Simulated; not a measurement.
S_Si in silicon (start: the Si site; 216-site cell, 2×2×2 shifted sampling). These are PBE, PAW (plane waves to 420 eV) values and carry that method's errors. Total energies of the localised charge states, counted from that of charge +2, and their image corrections (point charge with alignment); the host's valence-band maximum lies at 6.004 eV on the cells' energy zero and its gap is 0.61 eV.

```json
[
 {"charge": "+2", "moment (μB)": "not spin-polarised", "E − E(first) (eV)": "0.000", "correction (eV)": "0.367"},
 {"charge": "+1", "moment (μB)": "1.0", "E − E(first) (eV)": "6.393", "correction (eV)": "0.098"},
 {"charge": "0", "moment (μB)": "not spin-polarised", "E − E(first) (eV)": "12.916", "correction (eV)": "0.000"}
]
```

Problem. Derive the transition levels above the valence-band maximum and say which of them are thermodynamic.

Solution. A level is the Fermi energy at which two charges have equal formation energy: ε(q/q′) = [E(q′) + corr(q′) − E(q) − corr(q)] / (q − q′) − E_VBM.
ε(+2/+1) = [(6.393 + 0.098) − (0.000 + 0.367)] / 1 − 6.004 = 0.12 eV
ε(+1/0) = [(12.916 + 0.000) − (6.393 + 0.098)] / 1 − 6.004 = 0.42 eV
Thermodynamic levels at least 0.1 eV inside the gap: (+2/+1) at 0.12 eV; (+1/0) at 0.42 eV. They hold to tenths of an eV in this cell. Charges with a result: +2, +1, 0, −1. Others weren't obtained, and one of them could lie lower, also by skipping a charge. At charge −1 the carrier sat in host band states, shallow at most.
